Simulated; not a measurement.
# Pressure series in SnS

Start from SnS (space group Cmcm, No. 63; a = 4.0547 Å, b = 11.3473 Å, c = 4.0599 Å; the layered high-temperature phase, held in this symmetry here; at room temperature and pressure SnS takes the Pnma structure).

Cell and atoms are relaxed at each pressure.

Method: PBE-D3(BJ)/PAW, no spin-orbit coupling, earlier PAW set.

Computed cases, in order: pressure −2 GPa; pressure −1 GPa; 0 GPa (base); pressure 3 GPa; pressure 7 GPa; pressure 15 GPa; pressure 30 GPa; pressure 75 GPa; pressure 100 GPa.

Problem. Between which two neighbouring cases does the band gap open or close?

Solution. Between 0 GPa (base) (0.18 eV) and pressure 3 GPa (zero). The whole series: pressure −2 GPa: 0.38 eV; pressure −1 GPa: 0.27 eV; 0 GPa (base): 0.18 eV; pressure 3 GPa: zero; pressure 7 GPa: zero; pressure 15 GPa: zero; pressure 30 GPa: zero; pressure 75 GPa: zero; pressure 100 GPa: zero.

A case with no gap was solved on a k-mesh chosen for an insulator, which is coarse for it. From pressure 75 GPa on, the axis ratios lie over 15 % from the base's, so the cell there is far from its starting form. Load acts through the strain it causes; cell and atoms are relaxed under it. Whether these cells are dynamically stable was not tested. Competing high-pressure phases were not computed. The final runs are not spin-polarised. The D3 term's C6 switches between coordination references near this geometry, which can add small steps to energies. A zero or small gap of SnS can be the functional's error rather than a property of the material.
